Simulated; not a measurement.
SiC (F-43m), PBEsol with spin-orbit coupling, rigid bands: Condition of this run: hydrostatic pressure 2 GPa (the target of the relaxation). band gap 1.23 eV, N_c = 1.44e19 cm⁻³ and N_v = 1.46e20 cm⁻³ at 300 K, conductivity masses of 0.294 mₑ (electrons) and 0.699 mₑ (holes). Take k_BT = 0.02585 eV.

**Question.** What built-in voltage has an abrupt junction with N_A = 1e16 and N_D = 1e18 cm⁻³, all dopants ionised?

**Answer.** V_bi = E_g/e − (k_BT/e) ln(N_c N_v/(N_A N_D)) = 1.23 − 0.02585 × 12.26 = 0.91 V. It follows the computed gap one for one.

**Question.** What thermal injection velocity √(2k_BT/πm) limits a ballistic channel?

**Answer.** 9.92e6 cm/s for electrons and 6.44e6 cm/s for holes, a ratio of √(m_h/m_e) = 1.54, for dilute carriers.

**Question.** Find the intrinsic carrier density and the intrinsic Fermi level.

**Answer.** n_i = √(N_c N_v) exp(−E_g/2k_BT) = 4.59e19 × exp(−23.79) = 2.1e9 cm⁻³. The level lies (k_BT/2) ln(N_v/N_c) = 30 meV from mid-gap (positive towards the conduction band). Each 0.1 eV added to the gap lowers n_i by a factor of 6.9.

Rigid, parabolic bands with the computed gap; masses take one relaxation time for all states. PBEsol strongly underestimates the gap of SiC, so a real junction has a much higher built-in voltage and an intrinsic density lower by orders of magnitude. N_v and the hole mass come from a 12 × 12 × 12 k-mesh, which is coarse for the warped top of the valence band, so they and the shift of the intrinsic level are rough.
